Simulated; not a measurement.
Take a 16-atom supercell of InCuS$_{2}$ in the chalcopyrite structure (space group I-42d, No. 122; a = 5.5220 Å, c = 11.1303 Å) at its relaxed geometry as the base.

Calculations: Kohn–Sham DFT with the r2SCAN functional, run with PAW and 500 eV plane waves, spin-orbit coupling left out.

Before the change:

| Property | Value |
|---|---|
| Pressure | 0.0 GPa |
| Mean distance from the defect site to its nearest host atoms | 2.49 Å |

Now apply this change: one In atom is replaced by Fe, atoms relaxed at fixed cell, starting from a slightly rattled geometry.

Task: What happens to the pressure, mean distance from the defect site to its nearest host atoms and largest displacement of a host atom from its site in the perfect cell?

Result: The pressure goes from zero to -2.5 GPa; the mean distance from the defect site to its nearest host atoms decreases by 0.15 Å (2.49 Å → 2.34 Å); the largest displacement of a host atom from its site in the perfect cell is 0.16 Å.

The magnetic state is the one reached from the starting moments; the real material's order can differ, and small cells can't hold many antiferromagnetic ones. The cell is small, so the values are those of an ordered compound at a high defect concentration; dilute-limit values will differ. Spin-polarised in the final run: Fe on a In site; the other runs are not. The defect cell is spin-polarised and ends with 5.0 μB.
